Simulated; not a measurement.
**Cs2NaBiF6, response to strain**

Start from Cs$_{2}$NaBiF$_{6}$ (space group Fm-3m, No. 225).

```xyz
10
Lattice="0.0000 4.5760 4.5760 4.5760 0.0000 4.5760 4.5760 4.5760 0.0000" Properties=species:S:1:pos:R:3 pbc="T T T"
Cs     2.2880     2.2880     2.2880
Cs     6.8640     6.8640     6.8640
Na     4.5760     4.5760     4.5760
Bi     0.0000     0.0000     0.0000
F      4.5760     4.5760     2.2603
F      4.5760     4.5760     6.8918
F      2.2603     4.5760     4.5760
F      6.8918     4.5760     4.5760
F      4.5760     2.2603     4.5760
F      4.5760     6.8918     4.5760
```

Cartesian axes are those of the cell as printed.

Strains are applied to the cell and any free atomic positions relax; under biaxial strain the out-of-plane vector relaxes too; under stress the whole cell relaxes.

Level of theory: Kohn–Sham DFT with the PBEsol functional, run with PAW and 420 eV plane waves, spin-orbit coupling left out, earlier PAW set.

Notes on the quantities. pressure: mean of the normal stresses, compression positive.

```tsv
change	space group	pressure	band gap	volume per atom
base	Fm-3m (No. 225)	0.01 GPa	4.97 eV	19.16 Å³
biaxial strain −1.05 %, plane normal [110], relaxed out of plane	Immm (No. 71)	0.46 GPa	4.90 eV	18.92 Å³
biaxial strain +3.55 %, plane normal [111], relaxed out of plane	R-3m (No. 166)	-1.24 GPa	4.75 eV	20.01 Å³
isotropic strain +5.00 %	Fm-3m (No. 225)	-3.19 GPa	4.84 eV	22.19 Å³
uniaxial strain ε_xx = +4.33 %	I4/mmm (No. 139)	-1.12 GPa	4.91 eV	19.99 Å³
uniaxial strain ε_yy = +0.46 %	I4/mmm (No. 139)	-0.14 GPa	4.96 eV	19.25 Å³
uniaxial stress, 8 GPa compression along z	I4/mmm (No. 139)	–	4.79 eV	18.46 Å³
tensor shear ε_xz = +0.94 %	Immm (No. 71)	0.01 GPa	4.91 eV	19.16 Å³
uniaxial stress, 2 GPa compression along x	I4/mmm (No. 139)	–	4.92 eV	18.89 Å³
```

With Bi present, leaving out spin-orbit coupling can change the band edges. Beyond what the load breaks, stability against distortions was not tested.
